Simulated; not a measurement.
**MgO: response to strain**

Consider MgO in the rock salt structure (space group Fm-3m, No. 225).

```xyz
2
Lattice="0.0000 2.1269 2.1269 2.1269 0.0000 2.1269 2.1269 2.1269 0.0000" Properties=species:S:1:pos:R:3 pbc="T T T"
Mg     0.0000     0.0000     0.0000
O      2.1269     2.1269     2.1269
```

Cartesian axes are those of the cell as printed.

Strains are applied to the cell and any free atomic positions relax; under biaxial strain the out-of-plane vector relaxes too.

Level of theory: plane-wave PAW DFT at the PBE level (unnamed code 420 eV), without spin-orbit coupling.

```csv
"biaxial strain, plane normal [001], relaxed out of plane (%)",out-of-plane strain (%)
-3,2.22
-2.5,1.82
-2,?
-1.5,1.06
-1,0.70
-0.5,0.34
0,0.00
```

Task: Fit ε⊥ = −νε + γε² (strains in %) to the rows shown and predict the withheld row.

Result: Least squares on the printed values gives ν = 0.67 (the biaxial Poisson response) and γ = 0.022 (largest residual 0.00 %); this predicts 1.44 %, and the run gives 1.43 %, in agreement.

Stability against distortions was not tested.
